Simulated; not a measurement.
Start of a relaxation of Cd(S,Se) alloy cell Cd8S5Se3 (wurtzite start), prepared with a machine-learned potential:

```
CELL_PARAMETERS angstrom
      8.55067    -0.00027     0.00020
     -4.27557     7.40550     0.00000
      0.00033     0.00019    13.95813
ATOMIC_POSITIONS crystal
  Cd 0.15454 0.32727 0.00982
  Cd 0.16647 0.33324 0.48735
  Cd 0.15454 0.82727 0.00982
  Cd 0.16647 0.83323 0.48735
  Cd 0.67843 0.33921 0.00817
  Cd 0.66677 0.33338 0.48826
  Cd 0.67843 0.83921 0.00817
  Cd 0.66677 0.83338 0.48826
  Cd 0.33439 0.16720 0.24917
  Cd 0.33453 0.16727 0.75215
  Cd 0.33439 0.66720 0.24917
  Cd 0.33453 0.66727 0.75215
  Cd 0.83243 0.16621 0.24960
  Cd 0.83211 0.16606 0.75893
  Cd 0.83243 0.66621 0.24960
  Cd 0.83211 0.66606 0.75893
  S  0.16626 0.33313 0.19265
  Se 0.16322 0.33161 0.68112
  S  0.16626 0.83313 0.19265
  Se 0.16322 0.83161 0.68112
  S  0.66753 0.33376 0.19135
  Se 0.67040 0.33520 0.68173
  S  0.66753 0.83376 0.19135
  Se 0.67041 0.83520 0.68173
  S  0.33405 0.16702 0.43361
  Se 0.33525 0.16762 0.94362
  S  0.33405 0.66702 0.43361
  Se 0.33525 0.66762 0.94362
  S  0.83261 0.16631 0.43367
  S  0.83100 0.16550 0.94281
  S  0.83261 0.66631 0.43367
  S  0.83100 0.66550 0.94281
```

All values below come from PBE (plane waves to 420 eV, PAW). Scalar-relativistic, without spin–orbit coupling. Its k-point mesh 4×4×2, Fermi–Dirac width 0.01 eV.

Held fixed: nothing of the cell; free forces relaxed under 0.03 eV/Å.

### Question
What does it relax into, and how much energy is released?

### Answer
The energy falls by 0.062 eV, and the end has space group Pm, which the start had and the run cannot lower.

```
CELL_PARAMETERS angstrom
      8.52988    -0.00018     0.00061
     -4.26509     7.38736     0.00000
      0.00100     0.00058    13.90596
ATOMIC_POSITIONS crystal
  Cd 0.15817 0.32908 0.00737
  Cd 0.16636 0.33318 0.48982
  Cd 0.15817 0.82908 0.00737
  Cd 0.16636 0.83318 0.48982
  Cd 0.67506 0.33753 0.00572
  Cd 0.66694 0.33347 0.49185
  Cd 0.67506 0.83753 0.00572
  Cd 0.66694 0.83347 0.49185
  Cd 0.33414 0.16707 0.24778
  Cd 0.33320 0.16660 0.75020
  Cd 0.33414 0.66707 0.24778
  Cd 0.33320 0.66660 0.75020
  Cd 0.83261 0.16631 0.24953
  Cd 0.83340 0.16670 0.75821
  Cd 0.83261 0.66631 0.24953
  Cd 0.83340 0.66670 0.75821
  S  0.16544 0.33272 0.19213
  Se 0.16372 0.33186 0.68268
  S  0.16544 0.83272 0.19213
  Se 0.16372 0.83186 0.68268
  S  0.66815 0.33408 0.19061
  Se 0.66957 0.33479 0.68525
  S  0.66815 0.83408 0.19061
  Se 0.66957 0.83479 0.68525
  S  0.33426 0.16713 0.43310
  Se 0.33406 0.16703 0.94210
  S  0.33426 0.66713 0.43310
  Se 0.33406 0.66703 0.94210
  S  0.83241 0.16621 0.43406
  S  0.83251 0.16626 0.94358
  S  0.83241 0.66621 0.43406
  S  0.83251 0.66626 0.94358
```
